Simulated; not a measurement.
Response to strain in Rb

The reference is Rb in the bcc (W type) structure (space group Im-3m, No. 229; a = 5.571 Å; relaxed with 0.1 eV smearing). Axes: x, y, z lie along the cube axes.

Strains are applied to the cell and any free atomic positions relax; under biaxial strain the out-of-plane vector relaxes too.

Level of theory: DFT with PBEsol, PAW potentials and a 420 eV plane-wave cutoff, no spin-orbit coupling.

```json
[
 {"biaxial strain, plane normal [001], relaxed out of plane (%)": "-3", "out-of-plane strain (%)": "6.05"},
 {"biaxial strain, plane normal [001], relaxed out of plane (%)": "-2.5", "out-of-plane strain (%)": "4.87"},
 {"biaxial strain, plane normal [001], relaxed out of plane (%)": "-2", "out-of-plane strain (%)": "3.80"},
 {"biaxial strain, plane normal [001], relaxed out of plane (%)": "-1.5", "out-of-plane strain (%)": "?"},
 {"biaxial strain, plane normal [001], relaxed out of plane (%)": "-1", "out-of-plane strain (%)": "1.76"},
 {"biaxial strain, plane normal [001], relaxed out of plane (%)": "-0.5", "out-of-plane strain (%)": "0.88"},
 {"biaxial strain, plane normal [001], relaxed out of plane (%)": "0", "out-of-plane strain (%)": "0.00"}
]
```

Fit ε⊥ = −νε + γε² (strains in %) to the rows shown and predict the withheld row.

Least squares on the printed values gives ν = 1.66 (the biaxial Poisson response) and γ = 0.120 (largest residual 0.02 %); this predicts 2.75 %, and the run gives 2.78 %, 0.03 higher.

No phonon test of stability was made. The final runs are not spin-polarised.
